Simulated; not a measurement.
Start from Cu in the fcc (Cu type) structure (space group Fm-3m, No. 225; relaxed with 0.1 eV smearing).

```
CELL_PARAMETERS angstrom
      0.00000     1.81494     1.81494
      1.81494     0.00000     1.81494
      1.81494     1.81494     0.00000
ATOMIC_POSITIONS crystal
  Cu 0.00000 0.00000 0.00000
```

Cartesian axes are those of the cell as printed.

The values are results of PBE, PAW, 420 eV (no spin-orbit coupling), not measurements.

It is then changed as follows: compressive biaxial strain of 0.57 % in the plane normal to [111], as in epitaxy on a mismatched substrate; the out-of-plane cell vector and the atoms relax.

Q: What happens to the energy relative to the base?

A: The energy increases by 0.7 meV/atom.

Q: How does this affect the out-of-plane strain?

A: The out-of-plane strain amounts to +0.41 %.

Q: What happens to the in-plane stress?

A: The mean in-plane stress (compression positive) is +1.6 GPa.

No phonon test of stability was made. All final runs are without spin polarisation.
